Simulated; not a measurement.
**Defect calculation: O_N in wurtzite AlN**

The numbers are results of PBE, PAW (plane waves to 420 eV), not measurements. Cell: 192 sites, 4×2×3 repeats of a cell of 8 atoms; final energies on a 2×2×1 shifted mesh. Site at the start: the N site. Energies of charged states are corrected for periodic images (point charge plus alignment at distant sites). Dielectric constants: PBE linear response of the host. Host gap at this level: 4.03 eV. A cell of this size leaves errors of a few tenths of an eV. Levels are measured in PBE's own, too narrow, gap. Spin–orbit coupling is left out. Each state is the lowest found from its start.

Formation energies E_f are given with the Fermi level at the valence-band maximum. Chemical conditions: Al-rich (Δμ(N) = -2.74 eV, Δμ(O) = -4.96 eV, bounded by corundum; only phases computed here count, gases as isolated molecules at 0 K); N-rich (Δμ(N) = 0.00 eV, Δμ(O) = -3.14 eV, bounded by corundum; only phases computed here count, gases as isolated molecules at 0 K). Reference phases: N: N2 molecule in a box, O: O2 molecule in a box.

Charges with a result: +1, 0, −1. Others weren't obtained, and one of them could lie lower, also by skipping a charge.

```
charge         moment (μB)  largest move off a lattice site (Å)  image correction with alignment (eV)  E_f, Al-rich (eV)  E_f, N-rich (eV)
------  ------------------  -----------------------------------  ------------------------------------  -----------------  ----------------
+1      not spin-polarised                                 0.09                                  0.18              -1.84             -0.93
0*              fractional                                 0.09                                     –                  –                 –
−1*     not spin-polarised                                 0.09                                     –                  –                 –
```

* At this level the carrier isn't localised at the defect: at charge 0 electrons occupy the conduction band; at charge −1 electrons occupy the conduction band. Such a state is shallow or no state of the defect, and this cell gives it no level.

Each charge was run from one start only, with the oxygen near the N site. A strongly distorted state (a DX centre) at charge −1 wasn't tried and could lie lower.

Flagged in the runs: a host whose relaxation on this sampling wasn't shown to rest.
